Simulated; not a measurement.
Starting structure for a constructed model of the (100) surface of fcc Cu, c(2x2) surface alloy, Sn on one Cu site of the top plane (bottom of the slab: a bare face, its two planes held).

```yaml
crystal:
  lattice:
    - [2.56680, 2.56680, 0.00000]
    - [-2.56680, 2.56680, 0.00000]
    - [0.00000, 0.00000, 25.50000]
  atoms:
    - { symbol: Cu, position: [0.50000, 0.00000, 0.32165] }
    - { symbol: Cu, position: [0.00000, 0.50000, 0.32165] }
    - { symbol: Cu, position: [0.00000, 0.00000, 0.39282] }
    - { symbol: Cu, position: [0.50000, 0.50000, 0.39282] }
    - { symbol: Cu, position: [0.50000, 0.00000, 0.46400] }
    - { symbol: Cu, position: [0.00000, 0.50000, 0.46400] }
    - { symbol: Cu, position: [0.00000, 0.00000, 0.53518] }
    - { symbol: Cu, position: [0.50000, 0.50000, 0.53518] }
    - { symbol: Cu, position: [0.50000, 0.00000, 0.60635] }
    - { symbol: Cu, position: [0.00000, 0.50000, 0.60635] }
    - { symbol: Sn, position: [0.00000, 0.00000, 0.67835] }
    - { symbol: Cu, position: [0.50000, 0.50000, 0.67835] }
```

Computed with PBE (plane waves to 420 eV, PAW).

Slab: 12 atoms, 9.1 Å thick at the start (thin: gaps and levels are the slab's own); k 10x10x1, smearing 0.1 eV, dipole-corrected; 4 atoms held, the rest relaxed; start symmetry kept, larger cells not searched; no spin, no spin-orbit, no U. Held atoms (counted from 1): 1, 2, 3, 4.

**Question.** Which atoms move most when this structure relaxes, how far, and what energy is gained?

**Answer.** the energy falls by 0.58 eV. It is one candidate, not shown to be the stable structure of the face. Moves over a fifth of the largest (Å, atoms counted from 1):

```json
[
 {"atom": "Sn11", "Δx": "0.00", "Δy": "0.00", "Δz": "0.67"}
]
```

Path of the relaxation:

```tsv
step	E − E_final (eV)	largest force component (eV/Å)
1	0.583	2.229
2	0.251	1.123
3	0.077	0.626
4	0.004	0.097
5	0.000	0.029
6	0.000	0.002
```
